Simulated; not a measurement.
Data:

```yaml
crystal:
  lattice:
    - [0.01883, 2.18988, 2.18988]
    - [2.18988, 0.01883, 2.18988]
    - [2.20871, 2.20871, 0.00000]
  atoms:
    - { symbol: Si, position: [0.00080, 0.00080, 0.99920] }
    - { symbol: C, position: [0.24920, 0.24920, 0.25080] }
```

No spin polarisation.

Level of theory: plane-wave PAW DFT at the PBE level (unnamed code 420 eV), spin-orbit coupling left out. k-mesh 13×13×13 (Γ-centred); smearing 0.05 eV (Fermi–Dirac).

Problem. Predict the stress (xx, yy, zz, yz, xz, xy; compression positive).

Solution. (0.06, 0.06, -0.01, 0.00, 0.00, -4.12) GPa.

Problem. What band gap does the calculation give?

Solution. 1.28 eV.

The cells carry an imposed strain or load. Stability against distortions was not tested. The cell was made from SiC in the zinc blende structure (space group F-43m, No. 216) by this change: tensor shear ε_xy = +0.86 %.
